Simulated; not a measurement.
The reference is Se (space group P3_121, No. 152; a = 4.506 Å, c = 4.991 Å; made of chains).

The other end (x = 1) is Te (space group P3_121, No. 152; made of chains): 36.43 Å³/atom, gap 0.54 eV.

All numbers come from an electronic-structure code, r2SCAN, PAW, cutoff 500 eV, no spin-orbit coupling.

For the base:

```
Quantity                         Result
-----------------------------  --------
Band gap                        1.33 eV
Shortest interatomic distance  237.5 pm
```

The change: a fraction x = 0.333 of the Se sites is given to Te, ordered in a cell of 6 atoms (starting symmetry P1) and fully relaxed.

Tabulated Pauling electronegativity and covalent radius: Se 2.55, 1.20 Å; Te 2.10, 1.38 Å.

Starting cell:

```
CELL_PARAMETERS angstrom
     -4.62535     0.00000     0.00000
      0.00000     0.00000    -5.12384
      0.00000    -8.01133     0.00000
ATOMIC_POSITIONS crystal
  Se 0.78291 0.16667 0.00000
  Te 0.28291 0.16667 0.50000
  Se 0.10854 0.83333 0.89146
  Te 0.60854 0.83333 0.39146
  Se 0.60854 0.50000 0.60854
  Se 0.10854 0.50000 0.10854
```

Problem. What does the calculation give for the band gap after the change?

Solution. The band gap drops by 0.51 eV, from 1.33 eV to 0.82 eV.

Problem. Predict the new gap character.

Solution. The gap character (in this cell's own zone, which can be folded) amounts to indirect, Y → k = (0.286, -1/2, 0) in the run's primitive reciprocal basis.

Problem. What happens to the shortest interatomic distance?

Solution. The shortest interatomic distance increases by 2.3 pm to 239.8 pm.

Each cell is one ordered arrangement of few atoms, which overstates ordering effects compared with a random alloy. With Te present, leaving out spin-orbit coupling can change the band edges. No phonon test of stability was made. No dispersion term is included, though the crystal is made of layers, chains or molecules, so its spacings can come out too wide. k-point labels follow each cell's own Brillouin zone.
